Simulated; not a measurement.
Take WS$_{2}$ in the 2H-MoS2 type structure (space group P6_3/mmc, No. 194; a = 3.1543 Å, c = 12.1409 Å; layered, stacked along the Cartesian z axis) as the base.

(Cell as relaxed with PBE-D3(BJ).)

Levels (PAW, earlier PAW set): PBE-D3(BJ) (420 eV, no spin-orbit coupling); PBEsol-D3(BJ) (420 eV, no SOC).

Each level relaxes its own structure.

```
base                 PBE-D3(BJ)  PBEsol-D3(BJ)
-------------------  ----------  -------------
volume per atom        17.44 Å³       16.49 Å³
lattice parameter a    315.4 pm       311.5 pm
band gap                0.88 eV        0.66 eV
```

Perturbation: every S is replaced by C, then cell and atoms are relaxed.

| quantity | PBE-D3(BJ) | PBEsol-D3(BJ) |
|---|---|---|
| shortest interatomic distance | 171.0 pm | 170.2 pm |
| c/a ratio | 2.784 | 2.667 |
| band gap | zero | zero |

PBE-D3(BJ)'s shortest interatomic distance lies 0.74 pm above PBEsol-D3(BJ)'s (0.4 %); PBE-D3(BJ)'s c/a ratio lies 0.117 above PBEsol-D3(BJ)'s; the two agree on the band gap. Neither level is exact; PBEsol-D3(BJ) is the comparison here, not a measurement.

With W present, leaving out spin-orbit coupling can change the band edges. No phonon test of stability was made. As relaxed here, WC2 is a hypothetical phase, not in the database extracts checked. The final runs are not spin-polarised. WC2 changed shape or symmetry markedly on relaxing and may have left the parent's structure type. The zero or small gap of WC2 can change with the level of theory.
